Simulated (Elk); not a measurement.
# Elk on MnTlCl3 (P1, 5 atoms in the cell)

No slip was planted in this input, yet its SCF did not converge at the first settings. Method: DFT, LDA (PW92), all-electron FP-LAPW, Elk's shipped species files, default APW+lo basis.

Input as run:

```
tasks
  0

spinpol
  .true.

reducebf
  0.7

rmtscf
  0.93

nempty
  10

swidth
  0.000734986

maxscl
  100

scale
  9.579531952

avec
    1.0000000000    0.0000000000    0.0000000000
    0.0000000000    1.0000000000    0.0000000000
    0.0000000000    0.0000000000    1.0000000000

atoms
  3
  'Mn.in'
  1
  0.5001610000  0.5079440000  0.5070570000    0.0 0.0 -4.0
  'Tl.in'
  1
  -0.0058770000  -0.0083350000  -0.0006000000    0.0 0.0 0.0
  'Cl.in'
  3
  0.0083180000  0.5123900000  0.5060010000    0.0 0.0 0.0
  0.5208940000  -0.0149360000  0.4998440000    0.0 0.0 0.0
  0.4765040000  0.5029360000  -0.0123020000    0.0 0.0 0.0

ngridk
  3 3 3
```

Output (repeated stretches shortened):

```
│ Self-consistent loop started │
│ Loop number : 1 │
 total energy                :     -22821.1715973
 total moment                :    5.000180208
│ Loop number : 2 │
 total energy                :     -22821.2211842
 total moment                :    5.000181487
RMS change in Kohn-Sham potential (target) :   0.1401908820     (  0.1000000000E-05)
Absolute change in total energy (target)   :   0.4958687733E-01 (  0.1000000000E-03)
│ Loop number : 3 │
 total energy                :     -22821.1273642
 total moment                :    5.000168059
RMS change in Kohn-Sham potential (target) :   0.1350645645     (  0.1000000000E-05)
Absolute change in total energy (target)   :   0.8142326377E-01 (  0.1000000000E-03)
│ Loop number : 4 │
   [... lines left out ...]
Absolute change in total energy (target)   :    2.052834640     (  0.1000000000E-03)
│ Loop number : 98 │
 total energy                :     -22831.4356710
 total moment                :    3.000165883
RMS change in Kohn-Sham potential (target) :   0.4552638879     (  0.1000000000E-05)
Absolute change in total energy (target)   :    15.19772354     (  0.1000000000E-03)
│ Loop number : 99 │
 total energy                :     -22816.3362879
 total moment                :    5.000289536
RMS change in Kohn-Sham potential (target) :   0.6911475992E-01 (  0.1000000000E-05)
Absolute change in total energy (target)   :    11.29995222     (  0.1000000000E-03)
│ Loop number : 100 │
Reached self-consistent loops maximum

Energies :
 Fermi                       :     0.108768087675
 xc effective B-field        :    -0.347989542964
 external B-field            :      0.00000000000
 total energy                :     -22813.9362872
 (external B-field energy excluded from total)

Density of states at Fermi energy :   0.1373330401E-06
 (states/Hartree/unit cell)

Estimated indirect band gap :   0.4852278771E-01
   [... lines left out ...]
Estimated direct band gap   :   0.6416815566E-01
   [... lines left out ...]
  species :    2 (Tl)
   atom    1                 :    79.00274825     (  0.1174188738E-03)
  species :    3 (Cl)
   atom    1                 :    15.15017009     (  0.4957680652E-04)
   atom    2                 :    15.23359830     (  0.4840830904E-04)
   atom    3                 :    15.15778718     (  0.4994881784E-04)
 total in muffin-tins        :    147.6959169
 total calculated charge     :    156.9914377
 total charge                :    157.0000000
 error                       :   0.8562310530E-02

Moments :
 interstitial                :   0.4360236198
 muffin-tins
  species :    1 (Mn)
   atom    1                 :    4.362030920
  species :    2 (Tl)
   atom    1                 :   0.3432179801E-02
  species :    3 (Cl)
   atom    1                 :   0.7601636713E-01
   atom    2                 :   0.4554599517E-01
   atom    3                 :   0.7720545460E-01
 total in muffin-tins        :    4.564230916
 total moment                :    5.000254536

│ Self-consistent loop stopped │
```

Task: Which changes of the settings (mixing or muffin-tin spheres) make the SCF converge?

Result: Of the two changes tried, one brought convergence (others may too): rmtscf: 0.93 → default; rmtdelta: default → 0.2 bohr. Both settings act on the muffin-tin radii, not on the mixing.

```
change                                                       ending  iterations  energy (eV/atom)  net moment (μB/atom)
----------------------------------------------------  -------------  ----------  ----------------  --------------------
rmtscf: 0.93 → default; rmtdelta: default → 0.2 bohr      converged          23      -124164.6867                  1.00
mixtype: default → 1; beta0: default → 0.02           not converged         100                 –                     –
```

The starting cell comes from a database of computed structures (which also holds hypothetical and non-ambient phases and stackings), without a prior relaxation at this level. Its atoms were displaced at random from the sites of space group no. 221. Spin-orbit coupling is off.
